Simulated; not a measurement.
The (100) surface of pyrite in its 1x1 cell (cut with top plane 2 S, bottom plane 2 S), outermost plane spacing 0.63 Å in the ideal cut

The numbers are results of PBE (plane waves to 420 eV, PAW), not measurements.

Model: 30-atom slab, Fe10S20, 12.1 Å thick at the start, 5x5x1 mesh, Fermi-Dirac 0.025 eV, dipole correction, all atoms relaxed; held to the start's symmetry, so lower structures may exist; no spin (magnetic order not tried), no spin-orbit, no U.

The surface energy (mean of both faces) is 66 meV/Å^2. The surface energy before relaxation is 1.25 J/m² and the ionisation potential (bulk valence edge below the top vacuum level) is 5.13 eV. The electron affinity (the ionisation potential less the bulk band gap) comes out as 4.75 eV, the energy released by relaxation is 0.73 eV and the cost is roughly 14 core-minutes.
